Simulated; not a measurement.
## Ladder of methods for the band gap of cubic perovskite BaZrO3

Reference value: 5.3 eV (measured, temperature not stated, no zero-point or thermal correction, first of three measured values (5.3, 4.86, 4.8), which range from 4.8 to 5.3; as tabulated in Lindman et al. (2015), arXiv:1503.06612).

What do LDA+SOC, BLYP, revPBE, RPBE, PBE-D3(BJ), r²SCAN+rVV10, B3LYP (VWN-RPA form), r²SCAN0, Hartree–Fock give, and how far is each from the reference?


```json
[
 {"level (code)": "LDA+SOC", "value (eV)": "3.10 (indirect)", "cell (Å³/atom)": "14.72", "difference (eV)": "-2.20"},
 {"level (code)": "BLYP", "value (eV)": "3.33", "cell (Å³/atom)": "14.72", "difference (eV)": "-1.97"},
 {"level (code)": "revPBE", "value (eV)": "3.17", "cell (Å³/atom)": "15.37", "difference (eV)": "-2.13"},
 {"level (code)": "RPBE", "value (eV)": "3.29", "cell (Å³/atom)": "14.72", "difference (eV)": "-2.01"},
 {"level (code)": "PBE-D3(BJ)", "value (eV)": "3.22", "cell (Å³/atom)": "14.85", "difference (eV)": "-2.08"},
 {"level (code)": "r²SCAN+rVV10", "value (eV)": "3.74", "cell (Å³/atom)": "14.75", "difference (eV)": "-1.56"},
 {"level (code)": "B3LYP (VWN-RPA form)", "value (eV)": "5.11", "cell (Å³/atom)": "14.72", "difference (eV)": "-0.19"},
 {"level (code)": "r²SCAN0", "value (eV)": "5.86", "cell (Å³/atom)": "14.72", "difference (eV)": "+0.56"},
 {"level (code)": "Hartree–Fock", "value (eV)": "13.24", "cell (Å³/atom)": "14.72", "difference (eV)": "+7.94"}
]
```

Once the reference is moved by up to 0.44 eV (a margin picked here for doubts on the reference and the settings, and for temperature and zero-point motion) and values within 0.03 eV count as equal, the nearest can be B3LYP (VWN-RPA form) (-0.19 eV) or r²SCAN0 (+0.56 eV). Among them Hartree–Fock (+7.94 eV) misses by most.

Density-functional gaps are differences of (generalised) Kohn–Sham levels of a static lattice; semilocal ones lie below quasiparticle gaps as a rule. Measured gaps hold zero-point and thermal shifts unless a correction is named. Spin–orbit coupling is included only where a level's name says +SOC; with heavier elements it mostly lowers gaps and can invert bands.  Values are at the measured cell; revPBE at the level's own relaxed cell; PBE-D3(BJ) at the level's own equilibrium cell; r²SCAN+rVV10 at the level's own equilibrium cell. Cutoffs and k meshes differ between the levels. The program's density-functional and Hartree–Fock values are scalar-relativistic unless marked +SOC, with PAW data made under PBE.

Differences are worked out from the printed values.

The program is a first-principles code.
